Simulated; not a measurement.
# wurtzite AlN: the defect H interstitial started at a bond centre

Calculation: PBE, PAW (plane waves to 420 eV). Cell: 96 sites, 3×2×2; final energies on a 2×2×2 shifted mesh. Site at the start: bond centre of Al and N, 1.90 Å. Finite-size correction: monopole term and site-potential alignment. Dielectric constants: PBE linear response of the host. Host gap at this level: 4.03 eV. A cell of this size leaves errors of a few tenths of an eV. PBE underestimates the host's gap, which shifts levels and can delocalise carriers. Spin–orbit coupling is left out. Each state is the lowest found from its start.

Formation energies E_f are given with the Fermi level at the valence-band maximum. Chemical conditions: Al-rich (Δμ(H) = -0.003 eV, bounded by AlH3 (R-3c); only phases computed here count, gases as isolated molecules at 0 K); N-rich (Δμ(H) = -0.34 eV, bounded by NH3 molecule; only phases computed here count, gases as isolated molecules at 0 K). Reference phases: H: H2 molecule in a box.

The name describes the start; the neighbours show where the added atom ended.

| charge | moment (μB) | largest move off a lattice site (Å) | neighbours of the added atom at the end (Å) | image correction with alignment (eV) | E_f, Al-rich (eV) | E_f, N-rich (eV) |
|---|---|---|---|---|---|---|
| +1 | not spin-polarised | 0.16 | N 1.04, Al 1.98, Al 2.00, Al 2.08, N 2.23, N 2.26 | 0.25 | -0.09 | 0.24 |
| 0 | 1.0 | 0.04 | Al 1.96, Al 1.96, Al 1.96, N 2.15, N 2.15, N 2.15 | 0.00 | 2.84 | 3.18 |
| −1 | not spin-polarised | 0.15 | Al 1.77, Al 1.77, Al 1.77 | 0.21 | 4.48 | 4.82 |

Not the lowest form: the same atoms on another site or from another start ended lower, by 0.17 eV at charge +1. The levels below are those of this configuration alone.

Transition levels above the valence-band maximum: ε(+1/0) = 2.94 eV; ε(0/−1) = 1.64 eV. They stand in inverted order (negative U): the neutral state is lowest at no Fermi level, and the stable charge passes straight from +1 to −1 at a Fermi level between the two.

Flagged in the runs: a host whose relaxation on this sampling wasn't shown to rest.
